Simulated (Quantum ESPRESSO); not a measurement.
Worked example: self-consistent single point of Al4C3 (R-3m, 7 atoms in the cell) in Quantum ESPRESSO

Method: PBEsol, GBRV 1.5 ultrasoft (PBESOL) pseudopotentials (plane waves; Quantum ESPRESSO 7.5).

Input as run:

```fortran
&CONTROL
    calculation = 'scf'
    prefix = 'scf'
    outdir = './out'
    pseudo_dir = './'
    tprnfor = .true.
    tstress = .true.
/
&SYSTEM
    ibrav = 0
    nat = 7
    ntyp = 2
    ecutwfc = 40
    ecutrho = 200
    occupations = 'fixed'
    nbnd = 18
/
&ELECTRONS
    conv_thr = 1.0d-8
/
ATOMIC_SPECIES
Al    26.9815  al_pbesol_v1.uspp.F.UPF
C     12.0110  c_pbesol_v1.2.uspp.F.UPF
ATOMIC_POSITIONS {crystal}
Al    0.8698800000    0.8698800000    0.8698800000
Al    0.1301200000    0.1301200000    0.1301200000
Al    0.7064900000    0.7064900000    0.7064900000
Al    0.2935100000    0.2935100000    0.2935100000
C     0.7832800000    0.7832800000    0.7832800000
C     0.2167200000    0.2167200000    0.2167200000
C     0.0000000000    0.0000000000    0.0000000000
K_POINTS {automatic}
8 8 8  0 0 0
CELL_PARAMETERS {angstrom}
   1.6665151006     0.9621629419     8.3052100000
  -1.6665151006     0.9621629419     8.3052100000
   0.0000000000    -1.9243258839     8.3052100000
```

Log, with long lists cut:

```
     Message from routine setup:
     using ibrav=0 with symmetry is DISCOURAGED, use correct ibrav instead
     G-vector sticks info
     --------------------
     sticks:   dense  smooth     PW     G-vecs:    dense   smooth      PW
     Sum        1585    1267    431                25733    18405    3631

     bravais-lattice index     =            0
     lattice parameter (alat)  =      16.1103  a.u.
     unit-cell volume          =     539.2080 (a.u.)^3
     number of atoms/cell      =            7
     number of atomic types    =            2
     number of electrons       =        24.00
     number of Kohn-Sham states=           18
     kinetic-energy cutoff     =      40.0000  Ry
     charge density cutoff     =     200.0000  Ry
     scf convergence threshold =      1.0E-08
     mixing beta               =       0.7000
     number of iterations used =            8  plain     mixing
     Exchange-correlation= SLA  PW   PSX  PSC
                           (   1   4  10   8   0   0   0)

     crystal axes: (cart. coord. in units of alat)
               a(1) = (   0.195480   0.112861   0.974192 )
               a(2) = (  -0.195480   0.112861   0.974192 )
               a(3) = (   0.000000  -0.225721   0.974192 )

     reciprocal axes: (cart. coord. in units 2 pi/alat)
               b(1) = (  2.557802  1.476747  0.342164 )
               b(2) = ( -2.557802  1.476747  0.342164 )
               b(3) = (  0.000000 -2.953495  0.342164 )

     ./al_pbesol_v1.uspp.F.UPF
     Pseudo is Ultrasoft + core correction, Zval =  3.0
     Using radial grid of  893 points,  3 beta functions with:
     Q(r) pseudized with  8 coefficients,  rinner =    0.900   0.900   0.900
                                                       0.900   0.900

     ./c_pbesol_v1.2.uspp.F.UPF
     Pseudo is Ultrasoft + core correction, Zval =  4.0
     Using radial grid of  721 points,  4 beta functions with:
     Q(r) pseudized with  8 coefficients,  rinner =    1.100   1.100   1.100

     atomic species   valence    mass     pseudopotential
     Al                3.00    26.98150     Al( 1.00)
     C                 4.00    12.01100     C ( 1.00)

     12 Sym. Ops., with inversion, found

   Cartesian axes

     site n.     atom                  positions (alat units)
         1        Al     tau(   1) = (   0.0000000  -0.0000000   2.5422902  )
         2        Al     tau(   2) = (   0.0000000  -0.0000000   0.3802856  )
         3        Al     tau(   3) = (   0.0000000  -0.0000000   2.0647706  )
         4        Al     tau(   4) = (   0.0000000  -0.0000000   0.8578052  )
         5        C      tau(   5) = (   0.0000000  -0.0000000   2.2891951  )
         6        C      tau(   6) = (   0.0000000  -0.0000000   0.6333806  )
         7        C      tau(   7) = (   0.0000000   0.0000000   0.0000000  )

     number of k points=    65
                       cart. coord. in units 2pi/alat
        k(    1) = (   0.0000000   0.0000000   0.0000000), wk =   0.0039062
        k(    2) = (   0.0000000  -0.3691869   0.0427705), wk =   0.0234375
        k(    3) = (   0.0000000  -0.7383737   0.0855410), wk =   0.0234375
   [... 62 lines left out ...]

     Dense  grid:    25733 G-vectors     FFT dimensions: (  75,  75,  75)

     Smooth grid:    18405 G-vectors     FFT dimensions: (  72,  72,  72)

     Initial potential from superposition of free atoms

     starting charge      23.9905, renormalised to      24.0000

     Self-consistent Calculation

     iteration #  1     ecut=    40.00 Ry     beta= 0.70
     Davidson diagonalization with overlap
     ethr =  1.00E-02,  avg # of iterations =  3.1

     total energy              =     -60.38204934 Ry
     estimated scf accuracy    <       1.79752103 Ry

     iteration #  2     ecut=    40.00 Ry     beta= 0.70
     Davidson diagonalization with overlap
     ethr =  7.49E-03,  avg # of iterations =  2.4

     total energy              =     -60.27994528 Ry
     estimated scf accuracy    <       3.00733404 Ry

     iteration #  3     ecut=    40.00 Ry     beta= 0.70
     Davidson diagonalization with overlap
     ethr =  7.49E-03,  avg # of iterations =  2.4

     total energy              =     -61.01420271 Ry
     estimated scf accuracy    <       1.13319527 Ry

   [... 6 blocks of this kind left out ...]

     iteration # 10     ecut=    40.00 Ry     beta= 0.70
     Davidson diagonalization with overlap
     ethr =  1.95E-10,  avg # of iterations =  3.8

     total energy              =     -61.12919604 Ry
     estimated scf accuracy    <       0.00000002 Ry

     iteration # 11     ecut=    40.00 Ry     beta= 0.70
     Davidson diagonalization with overlap
     ethr =  7.02E-11,  avg # of iterations =  2.0

     End of self-consistent calculation

          k = 0.0000 0.0000 0.0000 (  2311 PWs)   bands (ev):

    -5.6271  -4.4246  -3.2494   2.3603   2.7621   6.8833   6.8833   7.3114
     7.3114   7.7654   8.1357   8.1357  11.1679  12.2250  13.5812  13.6647
    13.6647  15.2605

          k = 0.0000-0.3692 0.0428 (  2319 PWs)   bands (ev):

    -5.3987  -4.2275  -3.0537   2.4225   2.9984   5.6899   6.4263   6.5489
     7.0394   7.2546   7.7186   8.0575  11.7772  12.5548  13.2529  14.0055
    14.3327  14.5849

   [... 63 blocks of this kind left out ...]

     highest occupied, lowest unoccupied level (ev):     8.1357    9.3835

!    total energy              =     -61.12919604 Ry
     estimated scf accuracy    <          2.2E-10 Ry

     The total energy is the sum of the following terms:
     one-electron contribution =      11.17807783 Ry
     hartree contribution      =       8.52996635 Ry
     xc contribution           =     -28.20750383 Ry
     ewald contribution        =     -52.62973638 Ry

     convergence has been achieved in  11 iterations

     Forces acting on atoms (cartesian axes, Ry/au):

     atom    1 type  1   force =     0.00000000   -0.00000000    0.00283367
     atom    2 type  1   force =     0.00000000    0.00000000   -0.00283367
     atom    3 type  1   force =     0.00000000    0.00000000   -0.00102462
     atom    4 type  1   force =     0.00000000    0.00000000    0.00102462
     atom    5 type  2   force =     0.00000000    0.00000000    0.00262022
     atom    6 type  2   force =     0.00000000    0.00000000   -0.00262022
     atom    7 type  2   force =     0.00000000    0.00000000    0.00000000

     Total force =     0.005647     Total SCF correction =     0.000021

          total   stress  (Ry/bohr**3)                   (kbar)     P=        8.89
   0.00004628   0.00000000   0.00000000            6.81        0.00        0.00
   0.00000000   0.00004628   0.00000000            0.00        6.81        0.00
   0.00000000   0.00000000   0.00008870            0.00        0.00       13.05

   JOB DONE.
```

The run converged in 11 iterations.

The starting cell comes from a database of computed structures (which also holds hypothetical and non-ambient phases and stackings), without a prior relaxation at this level.

Cost on one core of a shared machine: roughly 3 min.
